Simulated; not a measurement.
Strongest site found for several adsorbates on rock-salt ZrC (100) (C + Zr on top).

Host crystal: rock-salt ZrC, a metal or without a clear band gap (PBE).

All values below come from PBE (plane waves to 420 eV, PAW).

Counted are starts at which the adsorbate stayed whole and on top. Thin slabs; no dispersion, zero-point or thermal terms; negative values mean binding.

```json
[
 {"adsorbate, area an adsorbate": "H, 44 Å²", "reference": "½ H2(g)", "bonded to": "C", "E_ads (eV)": "[?]", "shortest bond to the host (Å)": "1.13"},
 {"adsorbate, area an adsorbate": "H, 11 Å²", "reference": "½ H2(g)", "bonded to": "C + Zr", "E_ads (eV)": "-0.25", "shortest bond to the host (Å)": "[?]"},
 {"adsorbate, area an adsorbate": "Cl, 11 Å²", "reference": "½ Cl2(g)", "bonded to": "2 Zr", "E_ads (eV)": "-1.01", "shortest bond to the host (Å)": "2.64"},
 {"adsorbate, area an adsorbate": "F, 11 Å²", "reference": "½ F2(g)", "bonded to": "Zr", "E_ads (eV)": "[?]", "shortest bond to the host (Å)": "[?]"},
 {"adsorbate, area an adsorbate": "Cl, 44 Å²", "reference": "½ Cl2(g)", "bonded to": "Zr", "E_ads (eV)": "-1.48", "shortest bond to the host (Å)": "2.44"}
]
```

Question: What belongs in the gaps?

Answer: 
- H, 44 Å², E_ads (eV): -0.56
- H, 11 Å², shortest bond to the host (Å): 1.14
- F, 11 Å², E_ads (eV): -2.83
- F, 11 Å², shortest bond to the host (Å): 1.90
